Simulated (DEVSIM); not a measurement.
System: Pd/ZrO2/SiO2/p-Si capacitor, at 250 K.

Layer 1 from the left is ZrO2, thickness (nm) 26.0. Layer 2 from the left is SiO2, thickness (nm) 1.40. Layer 3 from the left is Si, thickness (nm) 360, Na (cm⁻³) 5.2e17.

Metal gate on the left, work function 5.2 eV. Fixed charge at the semiconductor interface 5.9e11 cm⁻² (in units of +e); no interface traps.

Constants are typed, rounded textbook-type inputs, not results; the design itself was drawn at random and stands for no fabricated device. Values at 300 K; Nc and Nv go as T^1.5, mobilities as T to minus their exponent, the gap by Varshni's rule with the affinity fixed.

ZrO2: gap (eV) 5.7, affinity (eV) 2.6, permittivity 25. SiO2: gap (eV) 9, affinity (eV) 0.9, permittivity 3.9. Si: gap (eV) 1.124, affinity (eV) 4.05, permittivity 11.7, Nc (cm⁻³) 2.86e19, Nv (cm⁻³) 3.1e19, Varshni α (eV/K) 0.000473, Varshni β (K) 636.

Simulated with DEVSIM: 1D Poisson equation in equilibrium, Boltzmann statistics, complete ionisation; no quantum confinement or tunnelling. Metal contacts follow the ideal Schottky-Mott rule: no Fermi-level pinning, no interface dipoles.

Task: What does the simulation give for the flat-band voltage, the minimum of the low-frequency capacitance?

Result: flat-band voltage -0.05 V; minimum of the low-frequency capacitance 0.168 μF/cm².
